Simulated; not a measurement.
Start of a relaxation of zinc-blende ZnSe (0 0 1) on diamond (0 0 1) (film strained to the substrate, started from cuts of the bulks and a machine-learned relaxation; slabs C80 and Se8Zn8, which can lie off the formulas), prepared with a machine-learned potential:

```xyz
96
Lattice="5.6471 0.0000 -0.0039 0.0000 5.6471 0.0022 0.1692 -1.4953 27.2930" Properties=species:S:1:pos:R:3 pbc="T T T"
C      4.4841     3.3131     1.8639
C      2.2433     4.4727     1.8461
C      3.4461     1.2169     1.8650
C      1.1410     2.2627     1.8835
C      5.7226     0.0292     1.7845
C      3.1519     3.4648     1.1472
C      1.1483     5.0228     1.0506
C      2.4926     2.1643     1.1587
C      5.4539     2.4023     1.1598
C      4.7729     1.0546     1.0691
C      5.1258     1.6706     3.6931
C      2.8120     2.8275     3.7082
C      3.9721     5.0811     3.6141
C      1.7451     0.5425     3.6486
C      0.5391     3.9677     3.6569
C      3.9698     2.2519     2.8813
C      1.6498     3.4002     2.8249
C      2.8694     0.0021     2.6961
C      0.6389     1.1001     2.7912
C      5.0735     4.5173     2.6837
C      4.5272     3.3879     5.4583
C      2.2707     4.5166     5.4562
C      3.4088     1.1154     5.4583
C      1.1426     2.2530     5.4656
C      5.6660    -0.0094     5.4540
C      3.3982     3.9619     4.5606
C      1.1427     5.0786     4.5542
C      2.2736     1.6787     4.5776
C      5.6585     2.8241     4.5705
C      4.5410     0.5448     4.5572
C      5.0974     1.6877     7.2420
C      2.8404     2.8163     7.2428
C      3.9688     5.0755     7.2433
C      1.7096     0.5586     7.2445
C      0.5811     3.9466     7.2467
C      3.9683     2.2517     6.3489
C      1.7114     3.3836     6.3534
C      2.8374    -0.0067     6.3510
C      0.5776     1.1226     6.3546
C      5.0991     4.5110     6.3510
C      4.5333     3.3808     9.0267
C      2.2742     4.5089     9.0291
C      3.4086     1.1223     9.0261
C      1.1484     2.2516     9.0284
C      5.6651    -0.0064     9.0268
C      3.4041     3.9458     8.1352
C      1.1454     5.0762     8.1389
C      2.2770     1.6869     8.1356
C      5.6637     2.8166     8.1345
C      4.5352     0.5572     8.1338
C      5.0960     1.6991    10.8183
C      2.8440     2.8112    10.8277
C      3.9741    -0.5786    10.8049
C      1.7144     0.5670    10.8069
C      0.5890     3.9297    10.8190
C      3.9688     2.2536     9.9222
C      1.7159     3.3746     9.9251
C      2.8426    -0.0073     9.9153
C      0.5796     1.1290     9.9224
C      5.1052     4.5041     9.9189
C      4.5724     3.3687    12.6854
C      2.3363     4.4874    12.5531
C      3.3594     1.1466    12.5987
C      1.1233     2.2444    12.6952
C      5.6592    -0.0063    12.4923
C      3.4487     3.9213    11.7212
C      1.1730    -0.5840    11.6699
C      2.2468     1.7029    11.7379
C      5.6709     2.8092    11.7609
C      4.5083     0.5743    11.6800
C      4.8737     1.1764    14.3440
C      2.8779     2.9091    14.3569
C      4.1503    -0.2170    14.2379
C      1.4953     0.0874    14.2148
C      0.8361     4.4386    14.2184
C      3.9352     2.2204    13.6042
C      1.7507     3.4228    13.5561
C      2.8367    -0.0111    13.4705
C      0.5363     1.0191    13.5127
C      5.1610     4.5717    13.4913
Se     2.9699     1.2060    19.0453
Se     0.2736     4.1515    19.0522
Se     0.0757     1.4883    16.1833
Se     3.3596     4.1080    15.7783
Se     3.0696     1.2690    25.1170
Se     0.2655     4.0872    24.8906
Se     0.2605     1.2736    22.0242
Se     3.0988     4.0913    22.0259
Zn     4.4818    -0.1258    20.5458
Zn     1.6649     2.6984    20.5617
Zn     1.5497    -0.1166    17.4285
Zn     4.4163     2.6871    17.7632
Zn     4.5106    -0.2992    26.4071
Zn     1.6225     2.7840    26.5863
Zn     1.7121    -0.1118    23.4686
Zn     4.4726     2.6397    23.4808
```

The numbers are results of PBE (plane waves to 420 eV, PAW), not measurements. No spin–orbit coupling; the runs are not spin-polarised. Its k-point mesh 4×4×1, Fermi–Dirac width 0.05 eV.

Held fixed: cell quantities a, b, gamma; free forces relaxed under 0.04 eV/Å.

Problem. What does it relax into, and how much energy is released?

Solution. The energy falls by 1.755 eV, and the end has space group P1.

```xyz
96
Lattice="5.6470 -0.0004 0.0422 -0.0003 5.6462 0.1017 0.3922 -1.0141 26.8312" Properties=species:S:1:pos:R:3 pbc="T T T"
C      4.6741     3.6017     1.8647
C      2.4008     4.8069     1.8012
C      3.6464     1.5121     1.8117
C      1.2994     2.5649     1.8293
C      5.8853     0.3533     1.7106
C      3.3128     3.7540     1.1984
C      1.2864     5.3002     0.9623
C      2.6877     2.5028     1.1856
C      5.6647     2.7810     1.0253
C      4.9155     1.3064     0.9223
C      5.2895     1.9468     3.6619
C      2.9845     3.0947     3.6685
C      4.1270     5.3529     3.6263
C      1.8964     0.8221     3.5642
C      0.7021     4.2403     3.6359
C      4.1595     2.5270     2.8503
C      1.7907     3.6838     2.7906
C      3.0293     0.2970     2.6070
C      0.8080     1.3906     2.6949
C      5.2352     4.7915     2.7083
C      4.6763     3.6254     5.4430
C      2.4192     4.7559     5.4417
C      3.5546     1.3583     5.3911
C      1.2934     2.4936     5.4037
C      5.8114     0.2322     5.3880
C      3.5505     4.2132     4.5447
C      1.2965     5.3371     4.5470
C      2.4286     1.9383     4.5106
C      5.8153     3.0748     4.5629
C      4.6963     0.8027     4.4914
C      5.2312     1.8963     7.2029
C      2.9732     3.0245     7.2062
C      4.1018     5.2833     7.2530
C      1.8432     0.7671     7.1557
C      0.7140     4.1541     7.2090
C      4.1080     2.4759     6.3104
C      1.8538     3.6058     6.3155
C      2.9783     0.2187     6.2600
C      0.7171     1.3487     6.2669
C      5.2398     4.7337     6.3596
C      4.6508     3.5587     9.0140
C      2.3910     4.6861     9.0164
C      3.5273     1.2971     8.9638
C      1.2663     2.4275     8.9696
C      5.7841     0.1700     8.9619
C      3.5303     4.1384     8.1223
C      1.2712     5.2677     8.1255
C      2.4016     1.8786     8.0743
C      5.7894     3.0089     8.1208
C      4.6604     0.7497     8.0696
C      5.1957     1.8444    10.7801
C      2.9480     2.9550    10.7858
C      4.0755    -0.4311    10.7117
C      1.8164     0.7075    10.7221
C      0.6933     4.0785    10.7833
C      4.0800     2.4135     9.8841
C      1.8252     3.5362     9.8890
C      2.9514     0.1521     9.8274
C      0.6910     1.2885     9.8391
C      5.2145     4.6675     9.9300
C      4.6580     3.4810    12.6686
C      2.4407     4.5919    12.5419
C      3.4404     1.2590    12.5494
C      1.2154     2.3580    12.6259
C      5.7299     0.1169    12.4187
C      3.5395     4.0521    11.6957
C      1.2608    -0.4500    11.5576
C      2.3499     1.8261    11.6717
C      5.7665     2.9426    11.7419
C      4.6019     0.7000    11.6108
C      4.9841     1.3295    14.3215
C      2.9095     2.9059    14.4251
C      4.2159    -0.1350    14.2320
C      1.5484     0.1499    14.0570
C      0.9223     4.5345    14.1388
C      4.0239     2.3205    13.5681
C      1.8459     3.5019    13.5283
C      2.9274     0.0814    13.3979
C      0.6037     1.1298    13.4002
C      5.2186     4.6828    13.5055
Se     2.7094     1.1891    18.7045
Se     0.1770     4.2511    18.7046
Se     0.1897     1.8227    16.0305
Se     3.5137     4.1643    15.7583
Se     2.8063     1.2581    24.7205
Se     0.0192     4.0368    24.3857
Se     0.0362     1.2812    21.6186
Se     2.9020     4.0933    21.6514
Zn     4.3129    -0.0895    20.1553
Zn     1.4416     2.7371    20.2218
Zn     1.4629    -0.1807    16.7135
Zn     4.3617     2.5899    17.7823
Zn     4.6538    -0.0218    25.8709
Zn     1.1200     3.0370    26.2994
Zn     1.5692    -0.0963    23.0703
Zn     4.1560     2.5658    23.1463
```
